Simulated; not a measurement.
NaCl (rock salt), crystal, 64 atoms, at several temperatures near zero pressure, 3.1 to 3.5 ps sampled at each; residual pressures blur the volumes. All values below come from PBE (plane waves, PAW). The rows are independent simulations of a few picoseconds. k-points: Γ only; no spin polarisation or spin-orbit coupling. On one frame of each DFT run, denser k-meshes moved the pressure by -0.02 to -0.01 GPa and the forces by up to 0.00 eV/Å rms. Nuclei are classical. E is the internal energy, ions' kinetic energy included. Block errors of the runs reach ±6 K and ±0.03 GPa; they miss slow fluctuations and the cell's size. Left out after checks: 540 K (temperature off target or drifting). Runs that failed, or whose walks weren't shown free of jumps between electronic states, aren't listed. In preparation the cell's shape was held.

```tsv
T (K)	P (GPa)	V (Å³/atom)	E − E(first row) (meV/atom)	first peak of g(Cl-Na) (Å)	its height	mean gap at the supercell's Γ (eV)
310	-0.07	24.24	0	2.85	6.4	4.53
779	0.10	26.07	132	2.80	4.1	3.81
1015	0.06	?	?	2.76	?	?
```

Question: Fit V, E, gap, 1/h² linearly in T on the other rows and predict the withheld entries (an extrapolation); show the fit.

Answer: 
- Volume per atom (Å³): the line through the two other rows gives V = 23.03 + 0.00390 × T, so 26.99 at T = 1015. The run gave 27.67, 0.68 above the line (20 % of the span of this column). The slope means a mean volume expansion coefficient of about 15 × 10⁻⁵ per K. The residual pressures, -0.07 to 0.10 GPa, aren't corrected for.
- Internal energy (meV/atom): the line through the two other rows gives E = -87.25 + 0.281 × T, so 198 at T = 1015. The run gave 212, 14 above the line (6 % of the span of this column). The slope is a heat capacity of 3.3 k_B per atom (3 in the classical harmonic limit).
- Gap (eV): the line through the two other rows gives gap = 5.006 − 0.00154 × T, so 3.45 at T = 1015. The run gave 3.43, 0.02 below the line (2 % of the span of this column). These gaps belong to each run's own volume and to the cell's Γ point alone.
- Height h of the first peak: the line through the two other rows gives 1/h² = 0.001231 + 7.48e-5 × T, so 3.6 at T = 1015. The run gave 3.6, 0.0 below the line (0 % of the span of this column). The peak's width squared grows about as T for classical harmonic bonds, and its height falls as one over the width; the bins of 0.04 Å flatten the sharpest peaks a little.
